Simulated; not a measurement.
## Thickness series in MoS2

Base system: MoS2 in the 2H-MoS2 type structure (space group P6_3/mmc, No. 194; layered, stacked along the Cartesian z axis).

```xyz
6
Lattice="3.1730 0.0000 0.0000 -1.5865 2.7479 0.0000 0.0000 0.0000 12.4361" Properties=species:S:1:pos:R:3 pbc="T T T"
Mo     0.0000     1.8319     3.1090
Mo     1.5865     0.9160     9.3270
S      0.0000     1.8319     7.7713
S      1.5865     0.9160     1.5533
S      1.5865     0.9160     4.6648
S      0.0000     1.8319    10.8828
```

Free-standing slabs (3 atom(s) a layer) normal to the stacking axis with 15 Å of vacuum; in-plane cell relaxed.

The values are results of r2SCAN+rVV10, no spin-orbit coupling, not measurements.

Notes on the quantities. excess energy per area of both faces: slab less bulk energy over the cell's area: twice a surface energy; hole mass: in plane; layer's space group: with vacuum.

```json
[
 {"change": "base", "excess energy per area of both faces": "–", "band gap": "1.01 eV", "hole mass": "–", "layer's space group": "–", "thickness between the outermost nuclei": "–"},
 {"change": "1 layer", "excess energy per area of both faces": "?", "band gap": "?", "hole mass": "?", "layer's space group": "P-6m2 (No. 187)", "thickness between the outermost nuclei": "?"},
 {"change": "2 layers", "excess energy per area of both faces": "0.38 J/m²", "band gap": "1.32 eV", "hole mass": "1.1 mₑ (at Γ)", "layer's space group": "P-3m1 (No. 164)", "thickness between the outermost nuclei": "9.35 Å"},
 {"change": "3 layers", "excess energy per area of both faces": "0.38 J/m²", "band gap": "1.19 eV", "hole mass": "0.86 mₑ (at Γ)", "layer's space group": "P-6m2 (No. 187)", "thickness between the outermost nuclei": "15.58 Å"},
 {"change": "4 layers", "excess energy per area of both faces": "0.39 J/m²", "band gap": "1.14 eV", "hole mass": "0.78 mₑ (at Γ)", "layer's space group": "P-3m1 (No. 164)", "thickness between the outermost nuclei": "21.78 Å"}
]
```

Problem. Complete the table.

Solution. 
- 1 layer, excess energy per area of both faces: 0.36 J/m²
- 1 layer, band gap: 1.77 eV
- 1 layer, hole mass: 3.0 mₑ (at Γ)
- 1 layer, thickness between the outermost nuclei: 3.11 Å

Slab and bulk use different k-meshes, which limits the precision of the excess energy. Effective masses come from finite differences of ±0.01 Å⁻¹. The single layer's valence-band maxima at Γ and K lie close in energy, and spin-orbit coupling, left out here, raises the one at K. Real single layers have their band edge there and a direct gap, so the heavy hole at Γ is a result of this level of theory. Whether these cells are dynamically stable was not tested.
